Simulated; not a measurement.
# Cubic perovskite BaZrO3

These are r²SCAN-D4 (plane waves, PAW) values and carry that method's errors.

Run with plane-wave cutoff 560 eV, 8×8×8 k mesh, Fermi–Dirac smearing 0.01 eV, scalar-relativistic PAW data made under PBE.

Cell (relaxed at this level):

```cif
data_BaO3Zr
_chemical_formula_sum 'Ba1 Zr1 O3'
_space_group_name_H-M_alt 'P 1'
_space_group_IT_number 1
_cell_length_a 4.19800
_cell_length_b 4.19800
_cell_length_c 4.19800
_cell_angle_alpha 90.000
_cell_angle_beta 90.000
_cell_angle_gamma 90.000
loop_
_space_group_symop_operation_xyz
  'x, y, z'
loop_
_atom_site_label
_atom_site_type_symbol
_atom_site_fract_x
_atom_site_fract_y
_atom_site_fract_z
_atom_site_occupancy
Ba1 Ba 0.00000 0.00000 0.00000 1
Zr1 Zr 0.50000 0.50000 0.50000 1
O1 O 0.50000 0.00000 0.50000 1
O2 O 0.00000 0.50000 0.50000 1
O3 O 0.50000 0.50000 0.00000 1
```

```json
{
  "band_gap": "3.75 eV",
  "smallest_direct_gap_on_the_k_points_sampled": "3.97 eV"
}
```

Measured, for comparison: band gap 5.3 eV (temperature not stated, not corrected to a static lattice, first of three measured values (5.3, 4.86, 4.8); as tabulated in Lindman et al. (2015), arXiv:1503.06612).

Spin–orbit coupling is not included.

Static lattice: no zero-point or thermal effects.

Cost on a shared machine: roughly 2.2 core-minutes.
